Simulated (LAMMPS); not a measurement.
An MD run on a free wire of C (diamond structure), 20 Å across, axis along [110] of the conventional cell, 1240 atoms, heated at 6.0e+12 K/s.

All values are model results, not measurements: classical MD, pair style gw, file SiC.gw; code LAMMPS.

```json
{
  "melting_temperature_on_heating": "about 2340 K (steps of 120 K)",
  "largest_step_of_potential_energy_beyond_the_harmonic_rise": "0.17 eV/atom",
  "first temperature step at which 5 % of the atoms have moved over 2 Å": "2280 K",
  "cost": "roughly 50 core-minutes"
}
```

Potential: file SiC.gw of the LAMMPS distribution.

Caution: the potential SiC.gw is made for SiC, not for the elements. Caution: at ambient pressure real C sublimes or decomposes before or as it melts, so this liquid is the model's. Caution: in nature this polymorph isn't the stable one over the whole range of temperature at this pressure, and short runs keep a crystal in its starting form.

```csv
T (K),potential energy (eV/atom)
1200,-5.3719
1320,-5.3558
1440,-5.3412
1560,-5.3235
1680,-5.3048
1800,-5.2847
1920,-5.2640
2040,-5.2402
2160,-5.1879
2280,-5.1101
2400,-4.9215
2520,-4.8262
2640,-4.7820
```
